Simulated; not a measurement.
The reference is Si in the diamond structure (space group Fd-3m, No. 227).

```
Si
1.0
    0.00000     2.71688     2.71688
    2.71688     0.00000     2.71688
    2.71688     2.71688     0.00000
Si
2
Cartesian
  2.71688   2.71688   2.71688
  4.07532   4.07532   4.07532
```

Calculations: PBEsol (plane waves to 420 eV, PAW, no spin-orbit coupling).

One change was made to it. Results:

```csv
quantity,base,after
band gap,0.47 eV,zero
density,2.33 g/cm³,4.82 g/cm³
shortest interatomic distance,2.353 Å,3.057 Å
```

### Question
What was done to the base?
(A) Si → Mo
(B) Si → Te
(C) Si → P

### Answer
B, Si → Te. For comparison, the density in the other runs: Si → P gives 2.65 g/cm³; Si → Mo gives 7.22 g/cm³.

Stability against distortions to lower symmetry was not tested. As relaxed here, Te, P and Mo are hypothetical phases, not in the database extracts checked. The final runs are not spin-polarised.

The program is an electronic-structure code.
